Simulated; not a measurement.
AlP (Imm2), PBEsol with spin-orbit coupling, rigid bands: Condition of this run: uniaxial stress along [110] of 2 GPa (compression positive) (the target of the relaxation). band gap 1.31 eV, N_c = 1.19e19 cm⁻³ and N_v = 2.21e19 cm⁻³ at 300 K, conductivity masses along z (a = (-0.02, 2.71, 2.76) Å; b = (2.71, -0.02, 2.76) Å; c = (2.69, 2.69, 0.00) Å) of 0.269 mₑ (electrons) and 0.685 mₑ (holes). Take k_BT = 0.02585 eV.

### Question
A film of it is 2 nm thick, with its normal along the direction named. Estimate the confinement energies in an infinite well.

### Answer
ħ²π²/(2m t²) = 0.376 eV·nm²/(m/mₑ × t²) gives 349 meV for electrons and 137 meV for holes, so the gap would widen to about 1.80 eV. Finite barriers and nonparabolic bands lower this, and with several valleys or bands the heaviest mass along the normal sets the lowest level, not this average.

### Question
What built-in voltage has an abrupt junction with N_A = 1e17 and N_D = 1e18 cm⁻³, all dopants ionised?

### Answer
V_bi = E_g/e − (k_BT/e) ln(N_c N_v/(N_A N_D)) = 1.31 − 0.02585 × 7.87 = 1.11 V. It follows the computed gap one for one.

### Question
Find the intrinsic carrier density and the intrinsic Fermi level.

### Answer
n_i = √(N_c N_v) exp(−E_g/2k_BT) = 1.62e19 × exp(−25.34) = 1.6e8 cm⁻³. The level lies (k_BT/2) ln(N_v/N_c) = 8 meV from mid-gap (positive towards the conduction band). Each 0.1 eV added to the gap lowers n_i by a factor of 6.9.

Rigid, parabolic bands with the computed gap; masses take one relaxation time for all states.
